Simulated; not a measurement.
The (010) surface of monoclinic HfO2 in its 1x1 cell (cut with top plane Hf, bottom plane Hf), outermost plane spacing 0.67 Å in the ideal cut

Calculation: PBE (plane waves to 420 eV, PAW).

Model: 30-atom slab, Hf10O20, 12.6 Å thick at the start, 5x5x1 mesh, Fermi-Dirac 0.025 eV, dipole correction, all atoms relaxed; symmetry of the start imposed; no spin, no spin-orbit, no U.

- surface energy (mean of both faces): 149 meV/Å²
- surface energy before relaxation: 3.61 J/m²
- ionisation potential (bulk valence edge below the top vacuum level): 3.55 eV
- electron affinity (the ionisation potential less the bulk band gap): -0.49 eV
- gap of the slab on its k-mesh: 1.80 eV
- highest filled level below the top vacuum level: 3.68 eV
- energy released by relaxation: 4.15 eV
- cost: roughly 30 core-minutes
